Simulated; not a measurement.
A 84-atom cell of B on the Si site + O on the N site in beta Si3N4, charge 0, off equilibrium (a step of a relaxation). Computed with PBE, PAW (plane waves to 420 eV). 2×2×2 shifted k-points, no spin polarisation. The relaxation began from host sites, with small random moves.

```
84
Lattice="7.664 0.000 0.000 0.000 13.274 0.000 0.000 0.000 8.780" Properties=species:S:1:pos:R:3 pbc="T T T"
B      0.195     2.206     0.733
Si     1.374     5.482     0.731
Si     1.605     8.169     2.191
Si     2.233    11.741     0.729
Si     2.416     1.186     2.162
Si     3.621     3.946     2.182
Si     4.051     9.333     0.729
Si     5.225    12.118     0.727
Si     5.458     1.545     2.184
Si     6.085     5.110     0.733
Si     6.276     7.800     2.195
Si     7.451    10.580     2.191
O     -0.003     4.529     0.731
N      0.002     8.849     2.191
N      0.941     2.159     2.063
N      1.386    11.287     2.191
N      1.404     6.431     2.194
N      2.432     0.196     0.729
N      2.455     8.615     0.730
N      2.796     4.464     0.729
N      3.836     2.220     2.172
N      3.837    11.059     0.730
N      4.861     8.824     2.193
N      5.242     4.638     2.184
N      5.268    13.079     2.187
N      6.252     6.842     0.729
N      6.384     2.001     0.733
N      6.634    11.078     0.729
Si     0.201     2.687     3.594
Si     1.394     5.472     3.657
Si     1.608     8.171     5.120
Si     2.222    11.764     3.651
Si     2.418     1.182     5.118
Si     3.625     3.941     5.120
Si     4.045     9.343     3.653
Si     5.227    12.121     3.653
Si     5.431     1.537     5.122
Si     6.067     5.102     3.654
Si     6.269     7.806     5.120
Si     7.453    10.585     5.118
N      0.008     4.422     3.624
N      0.003     8.851     5.118
N      1.011     2.216     5.117
N      1.387    11.301     5.119
N      1.422     6.426     5.120
N      2.385     0.236     3.643
N      2.455     8.613     3.655
N      2.819     4.456     3.650
N      3.826     2.218     5.119
N      3.829    11.076     3.650
N      4.859     8.838     5.119
N      5.225     4.651     5.119
N      5.254    13.074     5.117
N      6.242     6.842     3.658
N      6.267     1.994     3.656
N      6.636    11.084     3.655
Si     0.206     2.685     6.643
Si     1.396     5.473     6.587
Si     1.607     8.170     8.047
Si     2.222    11.765     6.587
Si     2.413     1.189     8.075
Si     3.627     3.947     8.054
Si     4.048     9.344     6.584
Si     5.228    12.123     6.587
Si     5.463     1.553     8.063
Si     6.072     5.102     6.581
Si     6.276     7.800     8.044
Si     7.452    10.581     8.047
N      0.011     4.423     6.615
N      0.002     8.849     8.047
N      0.939     2.158     8.178
N      1.387    11.286     8.046
N      1.406     6.431     8.050
N      2.382     0.236     6.594
N      2.456     8.612     6.584
N      2.821     4.459     6.588
N      3.835     2.219     8.068
N      3.829    11.076     6.587
N      4.862     8.825     8.045
N      5.243     4.640     8.057
N      5.270    13.082     8.051
N      6.243     6.842     6.579
N      6.267     1.994     6.583
N      6.636    11.084     6.582
```

Task: Which atoms (counted from 1) feel the largest forces, and how much energy is released by the end of this relaxation?

Result: 
```json
[
 {"atom": "O13", "Fx": "-0.18", "Fy": "0.56", "Fz": "0.00", "size (eV/Å)": "0.59"},
 {"atom": "B1", "Fx": "0.12", "Fy": "-0.32", "Fz": "-0.02", "size (eV/Å)": "0.34"}
]
```
Relaxation lowers the energy by 0.10 eV.
